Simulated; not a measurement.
Consider CaF₂ in the fluorite structure (space group Fm-3m, No. 225; a = 5.511 Å). Axes: x, y, z lie along the cube axes.

(Cell as relaxed with PBE.)

Levels (PAW): PBE (420 eV, without spin-orbit coupling); r2SCAN (500 eV, without spin-orbit coupling).

Each level relaxes its own structure.

```
base                      PBE    r2SCAN
-------------------  --------  --------
volume per atom      13.95 Å³  13.41 Å³
lattice parameter a   5.511 Å   5.439 Å
band gap              7.14 eV   8.03 eV
```

Modification: the symmetric strain tensor [0.0130 0.0020 -0.0129; 0.0020 0.0068 -0.0061; -0.0129 -0.0061 0.0076]; the atoms relax in the strained cell.

| quantity | PBE | r2SCAN |
|---|---|---|
| pressure (mean of the normal stresses, compression positive) | -1.94 GPa | -2.24 GPa |
| energy relative to the base (free energy F) | +3.4 meV/atom | +3.9 meV/atom |
| shortest interatomic distance | 2.386 Å | 2.356 Å |

PBE's pressure lies 0.306 GPa above r2SCAN's; PBE's energy relative to the base lies 0.5 meV/atom below r2SCAN's; PBE's shortest interatomic distance lies 0.030 Å above r2SCAN's (1.3 %). Neither level is exact; r2SCAN is the comparison here, not a measurement.

Stability against distortions was not tested.
